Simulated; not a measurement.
Start from HgTe in the zinc blende structure (space group F-43m, No. 216; a = 6.5728 Å).

Level of theory: r2SCAN, spin-orbit coupling left out.

Before the change:

The volume per atom is 35.49 Å³.

Modification: full substitution Te → Se; the structure is relaxed again.

**Question.** How does this affect the volume per atom?

**Answer.** The volume per atom falls by 5.94 Å³ to 29.55 Å³.

Stability against distortions was not tested. The final runs are not spin-polarised.
